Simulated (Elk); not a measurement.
Input and output of a self-consistent single point for GaN (F-43m, 2 atoms in the cell) (Elk).

Level of theory: PBEsol, all-electron FP-LAPW, Elk's shipped species files, APW+lo basis with extra local orbitals in Elk 10.2.4.

```xyz
2
Lattice="0.0000 2.2600 2.2600 2.2600 0.0000 2.2600 2.2600 2.2600 0.0000" Properties=species:S:1:pos:R:3 pbc="T T T"
Ga     0.0000     0.0000     0.0000
N      1.1300     1.1300     1.1300
```

Reference input (self-consistent single point, DFT, PBE, all-electron FP-LAPW, Elk's shipped species files, APW+lo basis with extra local orbitals): xctype = 20; rgkmax = 8; stype = 3; swidth = 0.000367493 Ha; ngridk = 13 13 13; gmaxvr = 16 1/bohr; nxlo = 2; lorbcnd = true; rmtscf = 0.82; lmaxi = 2. This run's input differs from it in these lines:

```diff
@@ -4,3 +4,3 @@
 xctype
-  20
+  22
```

Output, abridged:

```
│ Self-consistent loop started │
│ Loop number : 1 │
 total energy                :     -1998.20387678
│ Loop number : 2 │
 total energy                :     -1998.26413107
RMS change in Kohn-Sham potential (target) :    1.824679016     (  0.1000000000E-05)
Absolute change in total energy (target)   :   0.6025429175E-01 (  0.1000000000E-03)
│ Loop number : 3 │
 total energy                :     -1998.08886647
RMS change in Kohn-Sham potential (target) :    1.774857125     (  0.1000000000E-05)
Absolute change in total energy (target)   :   0.1602010243     (  0.1000000000E-03)
│ Loop number : 4 │
   [... lines left out ...]
Absolute change in total energy (target)   :   0.4214518840E-03 (  0.1000000000E-03)
│ Loop number : 14 │
 total energy                :     -1997.31203325
RMS change in Kohn-Sham potential (target) :   0.7156578539E-06 (  0.1000000000E-05)
Absolute change in total energy (target)   :   0.1432723213E-03 (  0.1000000000E-03)
│ Loop number : 15 │
 total energy                :     -1997.31202922
RMS change in Kohn-Sham potential (target) :   0.1635412177E-06 (  0.1000000000E-05)
Absolute change in total energy (target)   :   0.3984085379E-04 (  0.1000000000E-03)
Convergence targets achieved

│ Loop number : 16 │

Energies :
 Fermi                       :     0.247736623446
 total energy                :     -1997.31202754

Density of states at Fermi energy :   0.2729147456E-06
 (states/Hartree/unit cell)

Estimated indirect band gap :   0.5898627402E-01
 from k-point      1 to k-point      1
Estimated direct band gap   :   0.5898627402E-01
 at k-point      1

Charges :
 core                        :    20.00000000
 valence                     :    18.00000000
 interstitial                :    3.664155628
 muffin-tins (core leakage)
  species :    1 (Ga)
   atom    1                 :    28.80279643     (  0.7390669858E-02)
  species :    2 (N)
   atom    1                 :    5.533047943     (  0.5700550296E-05)
 total in muffin-tins        :    34.33584437
 total calculated charge     :    37.98822762
 total charge                :    38.00000000
 error                       :   0.1177238473E-01

│ Self-consistent loop stopped │
```

The run converged in 16 iterations. The count includes the last loop, which Elk runs after its targets are met. Against the reference run the gap on the mesh goes from 1.653 to 1.605 eV.

The starting cell has typed, rounded lattice constants, without a prior relaxation at this level. Values depend on the basis (sphere radii, cutoffs, local orbitals), which need not be converged.
